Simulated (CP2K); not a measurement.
Band structure of WSi2 (P1, 3 atoms in the cell).

```xyz
3
Lattice="4.5254 0.0000 0.0000 2.2485 3.9273 0.0000 -3.3869 -1.9637 2.2698" Properties=species:S:1:pos:R:3 pbc="T T T"
Si     4.4687     2.6334     0.0575
Si     2.3976     1.2300    -0.0463
W     -0.0924     0.0639    -0.0112
```

Method: PBE, GPW, DZVP-MOLOPT-SR-GTH basis, GTH-PBE potentials (GTH_POTENTIALS) in CP2K.

Settings: CUTOFF = 500 Ry; REL_CUTOFF = 50 Ry; SMEAR/METHOD = GAUSSIAN; SIGMA = 0.136 eV; KPOINTS/SCHEME = MONKHORST-PACK 7 7 9; XC_FUNCTIONAL = PBE; Si/BASIS_SET = DZVP-MOLOPT-SR-GTH-q4; Si/POTENTIAL = GTH-PBE-q4; W/BASIS_SET = DZVP-MOLOPT-SR-GTH-q14; W/POTENTIAL = GTH-PBE-q14; METHOD = GPW; EPS_DEFAULT = 1e-11; EXTRAPOLATION = USE_GUESS; NGRIDS = 5.

The starting cell has typed, rounded lattice constants, without a prior relaxation at this level. Its atoms were displaced at random from the sites of space group no. 139. Spin-orbit coupling is off. Spin polarisation is off. Values carry the incompleteness of an atom-centred basis.

Levels in eV from the Fermi level, bands 8 to 13:
```json
[
 {"point": "Γ", "8": "-3.57", "9": "-2.73", "10": "-2.61", "11": "0.40", "12": "2.51", "13": "2.87"},
 {"point": "X", "8": "-5.04", "9": "-4.76", "10": "-3.31", "11": "-2.06", "12": "2.80", "13": "2.98"},
 {"point": "Y", "8": "-4.96", "9": "-3.88", "10": "-3.16", "11": "-2.55", "12": "1.96", "13": "2.29"},
 {"point": "S", "8": "-3.19", "9": "-2.92", "10": "-2.34", "11": "-0.29", "12": "1.78", "13": "2.31"},
 {"point": "Z", "8": "-2.45", "9": "-0.93", "10": "-0.61", "11": "-0.44", "12": "-0.34", "13": "0.84"},
 {"point": "S1", "8": "-3.19", "9": "-2.92", "10": "-2.34", "11": "-0.29", "12": "1.78", "13": "2.31"},
 {"point": "N", "8": "-5.10", "9": "-3.02", "10": "-2.56", "11": "-0.45", "12": "2.69", "13": "3.02"},
 {"point": "P", "8": "-5.99", "9": "-3.04", "10": "-2.61", "11": "-2.44", "12": "0.25", "13": "2.98"},
 {"point": "Y1", "8": "-5.02", "9": "-3.86", "10": "-3.13", "11": "-2.56", "12": "2.00", "13": "2.23"}
]
```

Bands cross the Fermi level along this path, so the cell is metallic at this level.

Higher empty bands are left out: an atom-centred basis made for the valence describes them poorly.
